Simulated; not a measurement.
A stack in vacuum: Pb-slab (√3×√3) on WS2 (2×2), started at antiparallel, shifted by (1/3,2/3) (WS2 trigonal-prismatic (1H); layers strained to one cell); the local minimum reached from a spacing of 2.9 Å, and another start can end elsewhere.

The numbers are results of PBE+D3(BJ) (plane waves to 420 eV, PAW), not measurements. No spin–orbit coupling; with elements this heavy it can move edges by tenths of an eV. Its k-point mesh 6×6×1, Fermi–Dirac width 0.05 eV. A dipole correction is on.

Predict its spacing, binding and band alignment.


* **gap between facing atomic planes**: 3.22 Å
* **step of the vacuum level across the stack (top less bottom)**: -0.43 eV
* **in-plane strain of Pb-slab against the same thin slab relaxed alone**: +5.1 %
* **interaction energy of the frozen layers**: -29.6 meV/Å²
* **interaction energy without the D3 term at this geometry**: +2.0 meV/Å²
* **work functions of the lower and upper faces**: 4.37 and 3.94 eV
* **electron and hole barriers of WS2, by shifting the isolated sheet's edges rigidly with the potential inside it**: 0.59 and 1.34 eV
* **work function of the free Pb-slab face**: 3.89 eV
* **electron barrier by the Schottky–Mott rule, from the layers frozen as in the stack**: 0.13 eV
